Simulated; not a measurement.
**Lattice parameter c of HgBr (I4/mmm, No. 139) at several levels of theory**

No measured value is used here.

### Question
Put these levels in order of the lattice parameter c that they give for HgBr (I4/mmm, No. 139), smallest first: LDA, PBE, r²SCAN+rVV10.

### Answer
LDA (11.079 Å), r²SCAN+rVV10 (11.261 Å), PBE (11.313 Å)

Density-functional levels without +SOC have no spin–orbit coupling. The program's density-functional and Hartree–Fock values are scalar-relativistic unless marked +SOC, with PAW data made under PBE.
